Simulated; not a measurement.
Start from PbI₂ in the CdI2 type structure (space group P-3m1, No. 164; a = 4.560 Å, c = 7.056 Å). Axes: x lies along a and z along c of the hexagonal cell.

Level of theory: r2SCAN+rVV10 (plane waves to 500 eV, PAW, no spin-orbit coupling), earlier PAW set.

Strains are applied to the cell and any free atomic positions relax; under biaxial strain the out-of-plane vector relaxes too.

One change was made to it. Results:

| quantity | base | after |
|---|---|---|
| band gap | 2.59 eV | 2.70 eV |
| volume per atom | 42.36 Å³ | 40.26 Å³ |
| hole mass | 0.61 mₑ along k, 1.1 mₑ across (at A) | 0.38 mₑ along k, 1.2 mₑ across (at A) |

**Question.** Which of these changes matches the shifts?
A) biaxial strain −4.70 %, plane normal [001], relaxed out of plane
B) biaxial strain −4.40 %, plane normal [001], relaxed out of plane
C) isotropic strain −0.68 %

**Answer.** B, biaxial strain −4.40 %, plane normal [001], relaxed out of plane. For comparison, the hole mass in the other runs: biaxial strain −4.70 %, plane normal [001], relaxed out of plane gives 0.37 mₑ along k, 1.2 mₑ across (at A); isotropic strain −0.68 % gives 0.56 mₑ along k, 0.80 mₑ across (at A).

With I and Pb present, leaving out spin-orbit coupling can change the band edges. Masses are band curvatures over ±0.01 Å⁻¹ around the edge. Along k means along the line from Γ to the band edge. Whether these cells are dynamically stable was not tested.

The program is a code for electronic structure.
